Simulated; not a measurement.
# Several settings converged on a (001) slab of HfS2 (cut from a parent of space group no. 164; 6 atoms in the cell)

```
CELL_PARAMETERS angstrom
      3.64089     0.00000     0.00000
     -1.82045     3.15310     0.00000
      0.00000     0.00000    22.80129
ATOMIC_POSITIONS crystal
  Hf 0.00000 0.00000 0.37133
  S  0.33333 0.66667 0.43567
  S  0.66667 0.33333 0.30700
  Hf 0.00000 0.00000 0.62867
  S  0.33333 0.66667 0.69300
  S  0.66667 0.33333 0.56434
```

Base method: LDA (PW92), default PAW files made with PBE (plane waves).

Base settings: basis.ecutwfc = 420 eV; kpoints.mp_grid.grid = 7 7 1; hamiltonian.xc = lda; hamiltonian.pseudopotentials = {kind: paw} (the program's default PAW files); scf.occupations.method = fermi_dirac; scf.occupations.width = 0.05 eV.

The count of work is k-points × plane waves × bands × iterations; it is no time. 

**The k-point mesh**

Only quantities that move along the ladder and can be compared are tabulated.

| kpoints.mp_grid.grid | free energy less the last step's (meV/atom) | largest difference of a force vector from the last step's (eV/Å) | count of work / last |
|---|---|---|---|
| 2 2 1 | 393.79 | 0.484 | 0.051 |
| 3 3 1 | 76.69 | 0.150 | 0.068 |
| 4 4 1 | 29.10 | 0.030 | 0.091 |
| 5 5 1 | 11.20 | 0.020 | 0.11 |
| 6 6 1 | 4.37 | 0.012 | 0.16 |
| 7 7 1 | 1.81 | 0.006 | 0.18 |
| 8 8 1 | 0.77 | 0.003 | 0.23 |
| 9 9 1 | 0.34 | 0.002 | 0.27 |
| 10 10 1 | 0.16 | 0.001 | 0.32 |
| 12 12 1 | 0.03 | 0.000 | 0.43 |
| 14 14 1 | 0.01 | 0.000 | 0.55 |
| 17 17 1 | 0.00 | 0.000 | 0.75 |
| 20 20 1 | 0.00 | 0.000 | 1.0 |

Coarsest kpoints.mp_grid.grid that holds the forces within 0.01 eV/Å of the last step, with all finer ones: 7 7 1, at 0.18 of the last step's count of work; the step before is off by 0.012 eV/Å.

Coarsest kpoints.mp_grid.grid that holds the free energy within 0.5 meV/atom of the last step, with all finer ones: 9 9 1, at 0.27 of the last step's count of work; the step before is off by 0.77 meV/atom.

**The depth of the slab**

On the (001) slab of HfS2 (cut from a parent of space group no. 164; 3 atoms in the cell), and deeper slabs.

The mesh stays at the base's, so the ladder's end is converged at best in this setting alone.

Only quantities that move along the ladder and can be compared are tabulated.

```tsv
atoms	gap on the mesh (eV)	count of work / last
3	1.099	0.065
6	1.036	0.20
9	1.008	0.38
12	0.993	0.69
15	0.984	1.0
```

Smallest size that holds the gap on the mesh within 0.1 eV of the last step, with all finer ones: 6, at 0.20 of the last step's count of work; the step before is off by 0.12 eV.

On the base run: the starting cell has typed, rounded lattice constants, without a prior relaxation at this level. The slab is cut from that crystal, and its faces are unrelaxed. Its lattice was rescaled by up to half a per cent. Spin-orbit coupling is off. Spin polarisation is off, though cut faces can carry moments; a gap of a slab can lie between surface states. Another mesh or the band path of this cell gives a smaller gap, so this value is not converged in the mesh.

Keys are those of the program.
